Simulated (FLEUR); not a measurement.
How far to go with the basis cutoff: NiSi2 (I4mm, 3 atoms in the cell)

```
NiSi2
1.0
    0.00000     2.69688     2.69688
    2.69688     0.00000     2.69688
    2.69688     2.69688     0.00000
Si Ni
2 1
Cartesian
  1.34844   1.34844   1.34844
  4.04533   4.04533   4.04533
  0.00000   0.00000   0.05000
```

Method of the run: PBE, all-electron FLAPW (FLEUR), scalar-relativistic valence run with FLEUR.

Base settings: Kmax = 4.1 1/bohr; GmaxXC = 14.3 1/bohr; xcFunctional = pbe; jspins = 1; l_soc = F; mode = hist; fermiSmearingEnergy = 0.00367493 Htr; mesh (inpgen div1-3) = 4 4 4; inpgen gamma flag = true; Gmax = 14.3 1/bohr.

Moved along: Gmax, GmaxXC.

The second cell is the first with its lattice scaled by 0.98.

The mesh stays at the base's, so the ladder's end is converged at best in this setting alone.

Only quantities that move along the ladder and can be compared are tabulated.

Core times come from one kind of shared machine, to one figure; runs under 30 s give none.

The starting cell has typed, rounded lattice constants, without a prior relaxation at this level. Its lattice was rescaled by up to half a per cent. One atom was moved a little off its site on purpose. Spin polarisation is off. Values depend on the basis (sphere radii, cutoffs, local orbitals), which need not be converged.

| Kmax | free energy less the last step's (meV/atom) | energy of the compressed cell less the first (meV/atom) | largest difference of a force vector from the last step's (eV/Å) | core time / last (rough) |
|---|---|---|---|---|
| 2.43 1/bohr | 1212.06 | 46.36 | 0.203 | – |
| 2.59 1/bohr | 738.15 | 57.61 | 0.181 | – |
| 2.75 1/bohr | 412.78 | 62.87 | 0.111 | – |
| 2.9 1/bohr | 256.18 | 46.58 | 0.072 | – |
| 3.04 1/bohr | 152.04 | 46.86 | 0.040 | – |
| 3.18 1/bohr | 90.02 | 60.38 | 0.021 | – |
| 3.43 1/bohr | 41.45 | 52.77 | 0.007 | – |
| 3.67 1/bohr | 19.25 | 52.49 | 0.000 | – |
| 3.89 1/bohr | 9.87 | 52.31 | 0.001 | – |
| 4.1 1/bohr | 5.62 | 52.16 | 0.001 | 0.4 |
| 4.3 1/bohr | 3.28 | 51.90 | 0.001 | 0.4 |
| 4.49 1/bohr | 1.92 | 51.94 | 0.001 | 0.5 |
| 4.76 1/bohr | 0.83 | 51.82 | 0.000 | 0.6 |
| 5.02 1/bohr | 0.26 | 51.72 | 0.000 | 0.7 |
| 5.42 1/bohr | 0.00 | 51.67 | 0.000 | 1 |

Coarsest Kmax that holds the forces within 0.01 eV/Å of the last step, with all finer ones: 3.43 1/bohr; the step before is off by 0.021 eV/Å.

Coarsest Kmax that holds the free energy within 5 meV/atom of the last step, with all finer ones: 4.3 1/bohr, at about 0.4 of the last step's time; the step before is off by 5.6 meV/atom.

Coarsest Kmax that holds the energy of the compressed cell less the first within 2 meV/atom of the last step, with all finer ones: 3.43 1/bohr; the step before is off by 8.7 meV/atom.

The energy difference between the two cells stays within 1 meV/atom of the last step's from 3.67 1/bohr on, the total only from 4.76 1/bohr on: much of the error is common to both cells and cancels.

Two neighbours can agree and both be off: 2.9 1/bohr and 3.04 1/bohr differ by 0.28 meV/atom in the energy of the compressed cell less the first, yet lie about 4.8 meV/atom from the last step.
